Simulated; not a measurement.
Band offsets of ZnSe less BeTe at a (001) junction, both in the zinc blende type on the lattice of ZnSe, plain interfaces, from a superlattice of 15 BeTe and 5 ZnSe layers relaxed at PBE. Its two interfaces differ, one with Zn–Te bonds and one with Be–Se bonds, and the offsets stand for the pair, not for either alone. r2SCAN ran on the PBE geometry; HSE06 ran only on the two bulk cells, on coarser meshes.

Levels used, each named beside its values: PBE (plane waves to 420 eV, PAW); r2SCAN (plane waves to 500 eV, PAW); HSE06 (plane waves to 420 eV, PAW). Geometries and values that name no level are of the first. Spin–orbit coupling is left out; with elements this heavy it can move edges by tenths of an eV. Its k-point mesh 6×6×1, Fermi–Dirac width 0.01 eV. HSE06 ran on meshes of its own (5×5×4); its edges and gaps are taken over the mesh and over extra points off it, mostly where PBE has its edges.

```json
[
 {"level": "PBE", "valence offset (eV)": "-0.56", "conduction offset (eV)": "-1.30", "alignment": "type II"},
 {"level": "r2SCAN", "valence offset (eV)": "-0.64", "conduction offset (eV)": "-1.17", "alignment": "type II"},
 {"level": "HSE06 edges, PBE line-up", "valence offset (eV)": "(withheld)", "conduction offset (eV)": "(withheld)", "alignment": "(withheld)"}
]
```

Problem. What belongs in the gaps?

Solution. 
- HSE06 edges, PBE line-up, valence offset (eV): -0.74
- HSE06 edges, PBE line-up, conduction offset (eV): -1.05
- HSE06 edges, PBE line-up, alignment: type II

Against the last row, PBE's valence offset differs by +0.18 eV and its conduction offset by -0.25 eV (PBE less that row).
